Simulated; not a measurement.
**Worked example: self-consistent single point of the (001) slab of MnO (cut from a parent of space group no. 225; 8 atoms in the cell) in the unnamed code**

Method of the run: PBEsol+U, default PAW files made with PBE (plane waves; the unnamed code).

Input as run:

Unnamed-code input:
```yaml
# MnO
crystal:
  lattice:
    - [3.189430, 0.000000, 0.000000]
    - [-3.189430, 3.189430, 0.000000]
    - [0.000000, 0.000000, 22.671700]
  atoms:
    - { symbol: Mn, position_ang: [0.000000, 0.000000, 10.223894], spin: 4.0 }
    - { symbol: Mn, position_ang: [-1.594715, 1.594715, 8.000004], spin: 4.0 }
    - { symbol: Mn, position_ang: [0.000000, 0.000000, 14.671696], spin: 4.0 }
    - { symbol: Mn, position_ang: [-1.594715, 1.594715, 12.447806], spin: 4.0 }
    - { symbol: O, position_ang: [-1.594715, 1.594715, 10.223894] }
    - { symbol: O, position_ang: [0.000000, 0.000000, 8.000004] }
    - { symbol: O, position_ang: [-1.594715, 1.594715, 14.671696] }
    - { symbol: O, position_ang: [0.000000, 0.000000, 12.447806] }
basis:
  ecutwfc: 420.0
kpoints:
  mp_grid: { grid: [9, 9, 1] }
hamiltonian:
  xc: pbesol
  pseudopotentials: { kind: paw }
  hubbard: { sites: [{ species: Mn, l: d, u_eff: 3.9 }] }
magnetization:
  spin_polarized: true
scf:
  occupations: { method: gaussian, width: 0.2 }
output:
  forces: true
  eigenvalues: true
  stress: true
```

Output (repeated stretches shortened):

```
Mn: projections on atomic orbitals take those of the free atom [Ne] 3s2 3p6 3d5 4s2, of charge +0.00 (hamiltonian.pseudopotentials.projection_atoms) …
O: projections on atomic orbitals take those of the free atom [He] 2s2 2p4, of charge +0.00 (hamiltonian.pseudopotentials.projection_atoms) …
Pseudopotentials: kind: paw
Pseudopotential: Mn, paw, valence charge 15
Pseudopotential: O, paw, valence charge 6
Crystal: 8 atoms, lattice volume = 230.627 Å³
Basis set: ecut = 420 eV, 4555 PW (Γ), exchange–correlation on 48×64×320 points (8 copies of the dense FFT grid, shifted against one another)
Bands: 60, of which v1, the nominal top of the filled ones, is band 42 counted from 1 (41 counted from 0)
Symmetry: 16 space group operations
Space group: P4/nmm (ITA 129), of the structure as read, at distance tolerance 6.1e-5 Å
Magnetic group: BNS 129.411 (UNI 1071), of the structure as read, at distance tolerance 6.1e-5 Å
k-points: 15 of 81
PAW frozen core: Mn, regenerated for the run's functional, and the local potential with it
PAW frozen core: O, regenerated for the run's functional, and the local potential with it
Initial density: superposition of atomic densities (neutral atoms: chi_scale 0, normalization atom)
Starting moments: Σ|m| = 16 μB on 4 of 8 sites
Initial wavefunctions: pseudopotential atomic-orbital guess
Eigensolver: davidson
Functional: x = pbesol(κ = 0.804, μ = 0.12345679012345678), c = pbesol(β = 0.046)
SCF iter   1: F=—  HF=-17715.940607 eV  |F-HF|=—  |Δ(HF+E_count)|=         —  Δρ=6.64e-2 (↑6.64e-2 ↓5.70e-2)  dr2=1.92e1  dr2_m=4.46e0  M=20.000 μB ∫|m|=20.000 μB  β_m=1.00  ethr=3.10e-3  ⟨swp⟩=7.3  Hψ=7145  notcnv=0  defer=14
all-band conjugate gradients solve this SCF's bands
preconditioner: auto → Resta (q_TF=auto, 2.306 Å⁻¹)
spin=Collinear: Resta preconditioning applied to the charge; magnetization (m = ρ↑ − ρ↓) channel mixes plain (no charge-response kernel on spin).
SCF iter   2: F=—  HF=-17711.676998 eV  |F-HF|=—  |Δ(HF+E_count)|=    4.26e0  Δρ=1.61e-2 (↑1.61e-2 ↓1.53e-2)  dr2=3.12e0  dr2_m=1.16e-2  M=20.000 μB ∫|m|=20.000 μB  β_m=1.00  ethr=3.10e-3  ⟨swp⟩=2.5  Hψ=3287  notcnv=0  defer=139
   [... lines left out ...]
SCF iter  11: F=—  HF=-17713.612711 eV  |F-HF|=—  |Δ(HF+E_count)|=   1.65e-5  Δρ=3.65e-5 (↑3.65e-5 ↓2.21e-5)  dr2=6.97e-6  dr2_m=1.01e-6  M=20.000 μB ∫|m|=20.000 μB  β_m=0.88  ethr=2.63e-8  ⟨swp⟩=2.0  Hψ=2443  notcnv=0  defer=118
SCF iter  12: F=—  HF=-17713.612718 eV  |F-HF|=—  |Δ(HF+E_count)|=   6.68e-6  Δρ=3.32e-5 (↑3.29e-5 ↓3.32e-5)  dr2=1.00e-5  dr2_m=5.69e-8  M=20.000 μB ∫|m|=20.000 μB  β_m=0.67  ethr=8.29e-9  ⟨swp⟩=2.3  Hψ=2466  notcnv=0  defer=118
SCF iter  13: F=—  HF=-17713.612716 eV  |F-HF|=—  |Δ(HF+E_count)|=   1.69e-6  Δρ=8.14e-6 (↑8.14e-6 ↓4.73e-6)  dr2=2.81e-7  dr2_m=4.85e-8  M=20.000 μB ∫|m|=20.000 μB  β_m=0.83  ethr=8.29e-9  ⟨swp⟩=2.0  Hψ=2451  notcnv=0  defer=118
SCF iter  14: F=-17713.612716 eV  HF=-17713.612716 eV  |F-HF|=6.15e-8  |Δ(HF+E_count)|=   1.99e-7  Δρ=4.19e-6 (↑4.19e-6 ↓2.31e-6)  dr2=6.76e-8  dr2_m=4.04e-9  M=20.000 μB ∫|m|=20.000 μB  ethr=1.19e-10  ⟨swp⟩=15.0  Hψ=9180  notcnv=0
SCF 1 converged in 14 iterations: F = -17713.612716 eV  dr2 = 6.76e-8
the last iteration of the SCF fills more bands at one k-point than at another: 52 at σ=↑ k=1 and 53 at σ=↑ k=0 …
WARN: an SCF from antiferromagnetic starting moments (-4.64, 4.63, -4.63, 4.64, 0.00, 0.00, 0.00, 0.00 Bohr magnetons, atom by atom) was not made, by what the …
SCF converged after 14 iterations
Magnetization: 20.0000 μB (52.0000 up, 32.0000 down)
Absolute magnetization: 20.0001 μB (∫|ρ↑−ρ↓|, with the PAW one-centre terms)
Spin contamination: 0.0333 ħ² per cell (⟨S²⟩ above its minimum at these occupations)
Per-site moments (μB) at R_I (Å): [(4.265424835238239, 0.9173546250000003), (4.267850406568489, 0.9173546250000003), (4.26785040656849, 0.9173546250000003), (4.2654248352382425, 0.9173546250000003), (0.17087168095852995, 0.9173546250000003), [...]
Free energy (F): -17713.612716 eV
Harris-Foulkes:  -17713.612716 eV  (|F-HF|=6.15e-8)
Internal energy: -17713.609285 eV  (E = F + TS)
E sigma→0 (E₀):  -17713.611000 eV
Entropy (-TS):   -0.003432 eV (-0.429 meV/atom)
Fermi energy:    2.658169 eV
--- Per-component energies (eV) ---
  E_band       = -1874.472298
  E_kinetic    = 1880.941980
  E_local      = -99341.542709  (includes V_loc(G=0)·N_el)
  E_nonlocal   = 1217.453149
  E_hartree    = 48357.321387
  E_xc         = -726.230005
  E_vxc        = -932.152806  (∫ρ·V_xc dr)
  E_hubbard    = 1.985917  (on-site DFT+U / exact-exchange correction)
   [... lines left out ...]
       -4.180662       0.000000       0.000000
        0.000000      -4.180662       0.000000
        0.000000       0.000000      -0.821494
  P = ⅓ Tr σ = -3.0609 GPa (-30.609 kbar)
  The stress holds the Pulay correction. Without it, at fixed plane waves, as pw.x and ABINIT print it: P = -3.3068 GPa
--- Band table (eV; the first three rows and the last of 30) ---
  k-point 0 ↑: bands = ["-78.8879", "-78.8879", "-78.2853", "-78.2820", "-47.8621", "-47.8621", "-47.6947", "-47.6947", "-47.6947", "-47.6947", "-47.1709", "-47.1709", "-47.1632", "-47.1598", "-47.1598", "-47.1371", "-16.2456", "-15.8563", [...]
  k-point 1 ↑: bands = ["-78.8877", "-78.8876", "-78.2850", "-78.2819", "-47.8619", "-47.8619", "-47.6980", "-47.6980", "-47.6944", "-47.6944", "-47.1744", "-47.1702", "-47.1670", "-47.1598", "-47.1586", "-47.1371", "-16.1806", "-15.8056", [...]
  k-point 2 ↑: bands = ["-78.8872", "-78.8872", "-78.2844", "-78.2817", "-47.8613", "-47.8613", "-47.7061", "-47.7061", "-47.6935", "-47.6935", "-47.1829", "-47.1763", "-47.1684", "-47.1599", "-47.1558", "-47.1379", "-16.0050", "-15.6773", [...]
  k-point 14 ↓: bands = ["-73.9025", "-73.9025", "-73.3022", "-73.3021", "-42.9829", "-42.9829", "-42.8092", "-42.8092", "-42.8091", "-42.8090", "-42.3108", "-42.3108", "-42.2920", "-42.2911", "-42.2552", "-42.2541", "-14.9973", "-14.9782", [...]
Occupation matrices written to occupation_matrices
```

The run converged in 14 iterations.

The starting cell comes from a database of computed structures (which also holds hypothetical and non-ambient phases and stackings), without a prior relaxation at this level. The slab is cut from that crystal, and its faces are unrelaxed. Its lattice was rescaled in the plane by a random factor within 2.5 % of one. The magnetic order is the one reached from the typed start; others were not searched systematically. With U or open f shells several self-consistent states can exist. The program warned that, by what it read of turns of the moments, another magnetic order lies lower.

These are the values that this program gave, and no reference: magnets with a U can end in a higher state.

Cost on one core of a shared machine: roughly 60 s.
